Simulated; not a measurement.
A run: ZrSe2 in a hypothetical cubic fluorite structure (the real compound is layered, of the CdI2 type), with a change (isotropic strain +1.34 % from that structure's relaxed cell); PBEsol, spin-orbit coupling left out.

Input:

Input:
```yaml
crystal:
  lattice:
    - [0, 3.2973541141, 3.2973541141]
    - [3.2973541141, 0, 3.2973541141]
    - [3.2973541141, 3.2973541141, 0]
  atoms:
    - { symbol: Zr, position: [0, 0, 0] }
    - { symbol: Se, position: [0.25, 0.25, 0.25] }
    - { symbol: Se, position: [0.75, 0.75, 0.75] }
basis: { ecutwfc: 420, ecutrho_ratio: 4, xc_grid: 2, fft_grid_basis: typed }
kpoints: { mp_grid: { grid: [12, 12, 12] } }
hamiltonian:
  xc: pbesol
  dispersion: none
  pseudopotentials: { kind: paw }
scf: { occupations: { method: fermi_dirac, width: 0.05 }, convergence: { dr2_threshold: 0.0000000003 } }
relax: { f_tol: 0.005, max_steps: 50 }
output: { forces: true, stress: true }
checkpoint: { write: state.ck, write_every: 1000 }
```

Output (explanatory and most iteration lines left out):

```
Relaxation: its limit of steps is 50 (relax.max_steps)
Pseudopotential: Zr, paw, valence charge 12
Pseudopotential: Se, paw, valence charge 16
Crystal: 3 atoms, lattice volume = 71.701 Å³
Basis set: ecut = 420 eV, 1411 PW (Γ), exchange–correlation on 64×64×64 points (8 copies of the dense FFT grid, shifted against one another)
Bands: 27, of which v1, the nominal top of the filled ones, is band 22 counted from 1 (21 counted from 0)
Symmetry: 48 space group operations
Space group: Fm-3m (ITA 225), of the structure as read, at distance tolerance 4.2e-5 Å
k-points: 72 of 1728
Functional: x = pbesol(κ = 0.804, μ = 0.12345679012345678), c = pbesol(β = 0.046)
SCF iter   1: F=—  HF=-14980.158031 eV  |F-HF|=—  |Δ(HF+E_count)|=         —  Δρ=4.08e-3  dr2=9.79e-3  ethr=1.77e-3  ⟨swp⟩=5.7  Hψ=7448  notcnv=0
SCF iter   2: F=—  HF=-14980.159559 eV  |F-HF|=—  |Δ(HF+E_count)|=   1.53e-3  Δρ=8.42e-4  dr2=3.42e-4  ethr=2.22e-5  ⟨swp⟩=2.0  Hψ=4392  notcnv=0
SCF 1 converged in 8 iterations: F = -14980.159277 eV  dr2 = 3.86e-12
relax step   1: F+E_penalty+E_count = -14980.15927738 eV  Δ(F+E_penalty+E_count) = +0.000e0 eV  max|allowed force component| = 1.060e-17 eV/Å  Δτ_max = 0.0000 Å  (8 SCF iters, accepted)
SCF converged after 8 iterations
Free energy (F): -14980.159277 eV
Internal energy: -14980.147270 eV  (E = F + TS)
E sigma→0 (E₀):  -14980.153274 eV
Entropy (-TS):   -0.012008 eV (-4.003 meV/atom)
Fermi energy:    10.758201 eV
--- Forces (eV/Å), atoms counted from 1 ---
  atom   1  Zr     0.00000000     0.00000000     0.00000000
  atom   2  Se    -0.00000000    -0.00000000     0.00000000
  atom   3  Se     0.00000000     0.00000000     0.00000000
--- Stress (GPa, compression-positive) ---
       -3.380616       0.000000       0.000000
        0.000000      -3.380616      -0.000000
       -0.000000       0.000000      -3.380616
  P = ⅓ Tr σ = -3.3806 GPa (-33.806 kbar)
--- Relaxed structure (1 steps of the walk, 1 accepted, 0 SCFs on fresh bases) ---
  atoms:
    - { symbol: Zr, position: [0.0, 0.0, 0.0] }
    - { symbol: Se, position: [0.25, 0.25, 0.25] }
    - { symbol: Se, position: [0.7500000000000001, 0.7500000000000001, 0.7500000000000001] }
```

Relaxations keep the symmetry of their start, so a distortion to a lower symmetry or another phase is not found.
